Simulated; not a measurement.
Given:

```
CELL_PARAMETERS angstrom
      2.53895     0.00000     0.00000
     -1.26947     2.19879     0.00000
      0.00000     0.00000     6.18978
ATOMIC_POSITIONS crystal
  Ti 0.00000 0.00000 0.00000
  Co 0.33333 0.66667 0.34724
  Co 0.66667 0.33333 0.65276
```

Spin-polarised, with starting moments of sign Ti0 Co+ Co+.

Method: PBEsol-D3(BJ)/PAW, no spin-orbit coupling. Settings: 21×21×8 k-points, 0.05 eV Fermi–Dirac smearing.

**Question.** Estimate the band gap.

**Answer.** Zero.

**Question.** What largest site moment does the calculation give?

**Answer.** 1.21 μB.

The magnetic state is the one reached from the starting moments; the real material's order can differ, and small cells can't hold many antiferromagnetic ones. No phonon test of stability was made. The cell was made from TiTe2 by this change: Te → Co; the result is a hypothetical phase, not in the database extracts checked. TiCo2 changed shape or symmetry markedly on relaxing and may have left the parent's structure type.
